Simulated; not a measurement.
wurtzite GaN: the defect Ga interstitial

Computed with PBE, PAW (plane waves to 420 eV). Cell: 96 sites, 3×2×2; final energies on a 2×2×2 shifted mesh. Site at the start: void with 3N nearest. Energies of charged states are corrected for periodic images (point charge plus alignment at distant sites). Dielectric constants: PBE linear response of the host. Host gap at this level: 1.71 eV. Finite-size and sampling errors can reach tenths of an eV here. Levels are measured in PBE's own, too narrow, gap. Spin–orbit coupling is left out. Each state is the lowest found from its start.

Formation energies E_f are given with the Fermi level at the valence-band maximum. Chemical conditions: Ga-rich (Δμ(Ga) = 0.00 eV; only phases computed here count, gases as isolated molecules at 0 K); N-rich (Δμ(Ga) = -0.88 eV; only phases computed here count, gases as isolated molecules at 0 K). Reference phases: Ga: alpha gallium.

The name describes the start; the neighbours show where the atoms ended.

Charges from +3 to 0 were run; one beyond them could lie lower near a band edge.

| charge | moment (μB) | largest move off a lattice site (Å) | neighbours of the last Ga atom of the defect at the end (Å) | image correction with alignment (eV) | E_f, Ga-rich (eV) | E_f, N-rich (eV) |
|---|---|---|---|---|---|---|
| +3 | not spin-polarised | 0.27 | N 1.95, N 1.95, N 1.95, Ga 2.45, Ga 2.45, Ga 2.46 | 2.10 | 2.89 | 3.78 |
| +2† | 1.0 | 0.25 | N 1.98, N 1.98, N 1.98, Ga 2.44, Ga 2.44, Ga 2.45 | 1.09 | – | – |
| +1* | not spin-polarised | 0.74 | N 1.93, N 2.17, N 2.17, Ga 2.29, Ga 2.47, Ga 2.47 | – | – | – |
| 0* | quenched | 0.80 | N 1.93, N 2.17, N 2.17, Ga 2.28, Ga 2.47, Ga 2.47 | – | – | – |

* No level is given for these states. At charge 0 an electron occupies the conduction band. At charge +1 a test of the occupations also put electrons there, but the large move and the Ga–Ga distance, shorter than at +3, suggest an electron pair bound at the defect. Whether that state is deep or shallow isn't settled here.

† Not settled in this cell, so no level is given: charge +2: carriers not clearly localised.

Starting moments that weren't kept: charge 0 began with 1 μB and ended with 0.0.

No other site or start that was run ended lower by more than 0.1 eV.

Flagged in the runs: a host whose relaxation on this sampling wasn't shown to rest, a strain field that reaches the edge of the cell.
